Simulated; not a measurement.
A self-consistent single point of SrTe (Fm-3m, 2 atoms in the cell) with the unnamed code

Computed with PBE (plane waves, PAW; the unnamed code).

The input file:

Unnamed-code input:
```yaml
# SrTe
crystal:
  lattice:
    - [0.000000, 3.385366, 3.385366]
    - [3.385366, 0.000000, 3.385366]
    - [3.385366, 3.385366, 0.000000]
  atoms:
    - { symbol: Sr, position: [0.000000, 0.000000, 0.000000] }
    - { symbol: Te, position: [0.500000, 0.500000, 0.500000] }
basis:
  ecutwfc: 30.9 Ry
kpoints:
  mp_grid: { grid: [9, 9, 9] }
hamiltonian:
  xc: pbe
  pseudopotentials: { kind: paw }
scf:
  occupations: { method: fixed }
output:
  forces: true
  eigenvalues: true
  stress: true
```

Log, with long lists cut:

```
Pseudopotentials: kind: paw
Pseudopotential: Sr, paw, valence charge 10
Pseudopotential: Te, paw, valence charge 16
Crystal: 2 atoms, lattice volume = 77.597 Å³
Basis set: ecut = 420.4159175005146 eV, 1471 PW (Γ), exchange–correlation on 72×72×72 points (8 copies of the dense FFT grid, shifted against one another)
Bands: 17, of which v1, the nominal top of the filled ones, is band 13 counted from 1 (12 counted from 0)
Symmetry: 48 space group operations
Space group: Fm-3m (ITA 225), of the structure as read, at distance tolerance 4.3e-5 Å
k-points: 35 of 729
Initial density: superposition of atomic densities (neutral atoms: chi_scale 0, normalization atom), corrected by the library's trained network
Initial wavefunctions: pseudopotential atomic-orbital guess
Eigensolver: davidson
Functional: x = pbe(κ = 0.804, μ = 0.2195149727645171), c = pbe(β = 0.06672455060314922)
SCF iter   1: F=—  HF=-10527.674976 eV  |F-HF|=—  |Δ(HF+E_count)|=         —  Δρ=5.44e-4  dr2=3.96e-4  ethr=1.77e-3  ⟨swp⟩=6.1  Hψ=3084  notcnv=0  defer=55
all-band conjugate gradients solve this SCF's bands
preconditioner: auto → none
SCF iter   2: F=—  HF=-10527.675328 eV  |F-HF|=—  |Δ(HF+E_count)|=   3.52e-4  Δρ=1.80e-4  dr2=1.58e-5  ethr=1.52e-6  ⟨swp⟩=3.4  Hψ=1705  notcnv=0  defer=64
SCF iter   3: F=—  HF=-10527.675380 eV  |F-HF|=—  |Δ(HF+E_count)|=   5.17e-5  Δρ=8.16e-5  dr2=3.55e-6  ethr=6.08e-8  ⟨swp⟩=2.5  Hψ=1007  notcnv=0  defer=64
iter 4 did not close the SCF: its close was put off for the readings that it lacked (scf_convergence_deferred on its scf_iter line)
SCF iter   4: F=-10527.675395 eV  HF=-10527.675395 eV  |F-HF|=1.13e-7  |Δ(HF+E_count)|=   1.51e-5  Δρ=8.35e-6  dr2=5.28e-8  ethr=1.37e-8  ⟨swp⟩=2.0  Hψ=804  notcnv=0  defer=69
iter 5 did not close the SCF: its close was put off for the readings that it lacked (scf_convergence_deferred on its scf_iter line)
SCF iter   5: F=-10527.675395 eV  HF=-10527.675395 eV  |F-HF|=9.53e-10  |Δ(HF+E_count)|=   1.43e-7  Δρ=1.32e-6  dr2=1.33e-9  ethr=2.03e-10  ⟨swp⟩=2.7  Hψ=1065  notcnv=0  defer=70
SCF iter   6: F=-10527.675395 eV  HF=-10527.675395 eV  |F-HF|=1.44e-10  |Δ(HF+E_count)|=   1.59e-9  Δρ=2.83e-7  dr2=2.84e-11  ethr=5.11e-12  ⟨swp⟩=7.5  Hψ=3407  notcnv=0
SCF 1 converged in 6 iterations: F = -10527.675395 eV  dr2 = 2.84e-11
SCF converged after 6 iterations
Free energy (F): -10527.675395 eV
Harris-Foulkes:  -10527.675395 eV  (|F-HF|=1.44e-10)
Internal energy: -10527.675395 eV  (E = F + TS)
E sigma→0 (E₀):  -10527.675395 eV
Fermi energy:    6.181571 eV
--- Per-component energies (eV) ---
  E_band       = -386.479145
  E_kinetic    = 424.925979
  E_local      = -2150.218402  (includes V_loc(G=0)·N_el)
  E_nonlocal   = -108.000015
  E_hartree    = 1067.599533
  E_xc         = -297.816996
  E_vxc        = -266.480036  (∫ρ·V_xc dr)
  E_paw        = -7357.700005  (= ΣΔE_a)
  E_vpaw       = -421.905470  (= ΣTr[D̂ρ^β])
  E_aug_tail   = -0.000207  (compensation charges beyond the density's cutoff)
  E_ewald      = -2106.465282
  E_smearing   = -0.000000  (= −TS)
  E_closure    = 0.000000  (closes the sum)
  Σ components = -10527.675395   (vs F -10527.675395, Δ=0.00e0)
--- Forces (eV/Å), atoms counted from 1 ---
  atom   1  Sr    -0.00000000     0.00000000    -0.00000000
  atom   2  Te     0.00000000     0.00000000     0.00000000
  max |Σ_I F_I| component: 3.50e-29 eV/Å
--- Stress (GPa, compression-positive) ---
       -0.716393       0.000000      -0.000000
       -0.000000      -0.716393      -0.000000
       -0.000000       0.000000      -0.716393
  P = ⅓ Tr σ = -0.7164 GPa (-7.164 kbar)
  The stress holds the Pulay correction. Without it, at fixed plane waves, as pw.x and ABINIT print it: P = -0.7269 GPa
--- Band table (eV; the first three rows and the last of 35) ---
  k-point 0: bands = ["-28.8898", "-28.8898", "-28.8802", "-28.8802", "-28.8802", "-28.5678", "-10.5486", "-10.5486", "-10.5486", "-3.6465", "6.1816", "6.1816", "6.1816", "8.8307", "9.5176", "9.5176", "9.5176"]
  k-point 1: bands = ["-28.8898", "-28.8898", "-28.8802", "-28.8802", "-28.8802", "-28.5674", "-10.5607", "-10.5491", "-10.5491", "-3.5875", "5.6557", "6.0200", "6.0200", "9.2186", "9.6753", "9.6753", "9.7485"]
  k-point 2: bands = ["-28.8899", "-28.8899", "-28.8802", "-28.8802", "-28.8802", "-28.5665", "-10.5908", "-10.5504", "-10.5504", "-3.4325", "4.7549", "5.6825", "5.6825", "9.3666", "10.0804", "10.0804", "10.8357"]
  k-point 34: bands = ["-28.8949", "-28.8898", "-28.8801", "-28.8800", "-28.8798", "-28.5583", "-10.6050", "-10.5924", "-10.5769", "-3.1585", "4.4495", "4.8129", "4.9290", "9.7882", "10.3729", "10.7484", "11.8042"]
```

The run converged in 6 iterations.

The starting cell comes from a database of computed structures (which also holds hypothetical and non-ambient phases and stackings), without a prior relaxation at this level. Its lattice was rescaled by a random factor within 2.5 % of one. Spin-orbit coupling is off. The unnamed code's pressure includes its estimate of the finite-basis (Pulay) stress.
